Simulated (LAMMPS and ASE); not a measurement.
Interatomic potentials scored against PBE on 6 thermal frames of CuZr melt or glass, 48 atoms, from CHGNet MD at 600 K and 0 GPa (started from the quench; by its diffusion the run was neither plainly solid nor liquid).

Reference: DFT, PBE, plane waves, the unnamed code's default PAW set, run with the unnamed code at one k-point, whose own sampling error enters the misses (most for metals); rms force 0.60 eV/Å, static pressure -0.5 GPa, which carries the basis error of a finite cutoff. Potentials ran in LAMMPS and ASE. The frames were drawn by CHGNet 0.3.0, which favours it. The MPtrj networks were trained on PBE and PBE+U, and their training set holds relaxations of crystals, many of these compositions among them. Potentials trained on another functional, or fitted to measurement, also carry the gap between that and the reference.

- CHGNet 0.3.0: CHGNet 0.3.0, trained on MPtrj (PBE and PBE+U)
- SevenNet-0: SevenNet-0, trained on MPtrj
- EAM-type CuZr_mm.eam.fs: classical MD, LAMMPS pair style eam/fs, file CuZr_mm.eam.fs
- SevenNet-l3i5: SevenNet-l3i5, trained on MPtrj
- CHGNet r2SCAN: CHGNet transfer-learned on r2SCAN data

```json
[
 {"potential": "SevenNet-0", "force RMSE (eV/Å)": "0.19", "RMSE over rms force": "0.32", "force correlation": "0.95", "relative energy RMSE (meV/atom)": "4.4", "static pressure miss (GPa)": "-0.2"},
 {"potential": "CHGNet 0.3.0", "force RMSE (eV/Å)": "0.20", "RMSE over rms force": "0.33", "force correlation": "0.95", "relative energy RMSE (meV/atom)": "4.7", "static pressure miss (GPa)": "-0.4"},
 {"potential": "SevenNet-l3i5", "force RMSE (eV/Å)": "0.21", "RMSE over rms force": "0.35", "force correlation": "0.94", "relative energy RMSE (meV/atom)": "2.9", "static pressure miss (GPa)": "+0.3"},
 {"potential": "EAM-type CuZr_mm.eam.fs", "force RMSE (eV/Å)": "0.25", "RMSE over rms force": "0.42", "force correlation": "0.91", "relative energy RMSE (meV/atom)": "7.6", "static pressure miss (GPa)": "-0.0"},
 {"potential": "CHGNet r2SCAN", "force RMSE (eV/Å)": "0.41", "RMSE over rms force": "0.69", "force correlation": "0.90", "relative energy RMSE (meV/atom)": "5.1", "static pressure miss (GPa)": "-2.4"}
]
```
